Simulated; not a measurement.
Migration of interstitial Be, charge +2, in different hosts. Calculation: PBE, PAW (plane waves to 420 eV).

Each figure is the lowest single hop between equivalent sites among the routes that converged and passed our checks, counted from the lowest site run. It need not be the barrier to long-range diffusion, and untried routes may lie lower. Climbing-image NEB, static nuclei, fixed cells, no finite-size correction; on the finer meshes named, energies are single points at the band's geometries. Saddle orders were checked for a part of the study's bands only and are not shown. Charge states are imposed.

| Host | Route | Hop (Å) | Neighbours at the saddle | Barrier (eV) | Cell |
|---|---|---|---|---|---|
| wurtzite AlN | Be moves farthest | 3.13 | Al at 1.96, Al at 2.20; N at 1.59, 2 N at 1.73, N at 2.16 Å | 0.81 | 72 sites, 2×2×2 shifted along c |
| silicon | Be moves farthest | 2.36 | 4 Si at 2.33, 2 Si at 2.34 Å | … | 64 sites, 3×3×3 shifted |
| beta Ga2O3 | Be moves farthest | 1.94 | O at 1.54, O at 1.65, O at 1.73, O at 2.06 Å | 0.76 | 120 sites, 2×2×2 shifted |

Q: What belongs in the gaps?

A: 
- silicon, Barrier (eV): 0.07
